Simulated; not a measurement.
**ZnS (wurtzite type) under epitaxial strain on (10-10)**

In-plane vectors held, the normal and the atoms relaxed at PBE; strains carry about 0.1 % of mesh error. Materials are held in the type named, stable or not.

Values marked by level come from PBE (plane waves to 420 eV, PAW); r2SCAN (plane waves to 500 eV, PAW); PBE with spin-orbit coupling (plane waves to 420 eV, PAW); HSE06 (plane waves to 420 eV, PAW); HSE06 with spin-orbit coupling (plane waves to 420 eV, PAW). Geometries and values that name no level are of the first. Values not marked SOC have no spin–orbit coupling; PBE gaps are too small against experiment. HSE06 ran on meshes of its own (6×4×3, 5×3×3, 4×3×3); its edges and gaps are taken over the mesh and over extra points off it, mostly where PBE has its edges.

```
in-plane lattice of  strain a1 (%)  strain a2 (%)  strain along the normal (%)  PBE gap (eV)  HSE06 gap (eV)  HSE06+SOC gap (eV)
-------------------  -------------  -------------  ---------------------------  ------------  --------------  ------------------
CdO                          -4.57          -8.06                        +5.69          2.04            3.23                3.21
GaP                          +0.96          +1.43                        -0.88          1.94            3.14                3.13
AlP                          +1.11          +1.21                        -0.88          1.94            3.15                3.14
AlAs                         +5.12          +5.35                        -3.57          1.48            2.64                2.63
ZnSe                         +5.27          +5.41                        -3.66          1.47            2.63                   –
GaAs                         +5.33          +5.84                          [?]           [?]            2.59                2.59
MgS                          +5.44          +2.97                          [?]           [?]            2.80                   –
CdS                          +9.14          +8.30                        -5.61          1.15            2.27                2.26
```

### Question
Complete the blanks.

### Answer

- MgS, strain along the normal (%): -3.20
- MgS, PBE gap (eV): 1.63
- GaAs, PBE gap (eV): 1.44
- GaAs, strain along the normal (%): -3.76
